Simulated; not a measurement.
Consider the energy of the free Nb(110) sheet (cell A) over Nb (bcc, Im-3m). Reaction: 2 Nb (bcc) → cell A. The sign is products less reactants. The value is per atom of the right-hand side.

Cell A: a sheet of composition Nb2 laid out as a (110) plane of Nb (bcc, Im-3m), 2 atoms, oblique cell of 3.31 × 2.87 Å (7.8 Å²), symmetry Cmme within 0.02 Å, 2.1 Å thick under 16 Å of vacuum, in-plane vectors held at the crystal's; planes from bottom to top: Nb × 2; all atoms within 0.5 Å of the crystal's sites, in a cell too small to show a reconstruction; a model cell; spin state with PBE: run without spin, k-point mesh 17×20×1.
```yaml
crystal:
  lattice:
    - [3.31147, 0.00000, 0.00000]
    - [1.65573, 2.34156, 0.00000]
    - [0.00000, 0.00000, 18.34156]
  atoms:
    - { symbol: Nb, position: [0.50000, 0.00000, 0.44203] }
    - { symbol: Nb, position: [0.00000, 0.00000, 0.55797] }
```

Reference: Nb (bcc, Im-3m), 1 atom in the cell, the relaxed perfect crystal repeated, atoms not moved again; spin state with PBE: run without spin, k-point mesh 17×20×20 on the run's own vectors.

All numbers come from an electronic-structure code, plane waves with PAW, its PAW set soft_1, cutoff 420 eV, 500 eV for r2SCAN. The structures are at rest with PBE, within the held lattices; other levels are single points on them. Neutral cells; Fermi-Dirac smearing of at most 0.10 eV in the solids, energies taken to zero width. The lattices are those relaxed with PBE or held as stated, so at other levels the solids can be strained, which adds to the spread. A dispersion term (D3(BJ), or D4 for r2SCAN) was computed beside these levels and is taken off wherever the name lacks it. No zero-point or thermal terms. Cell A has symmetry Cmme within 0.02 Å and got no random move, so less symmetric positions, which may lie lower, weren't tried.

Q: What value does PBE give?

A: 1020 meV/atom, for 2 Nb (bcc) → cell A.

Q: List the value at the remaining levels and say how far they part.

A: 
| Method | value (meV/atom) | less PBE |
|---|---|---|
| r2SCAN | 1087 | 67 |

The levels shown span 67 meV/atom, from PBE (1020) to r2SCAN (1087).
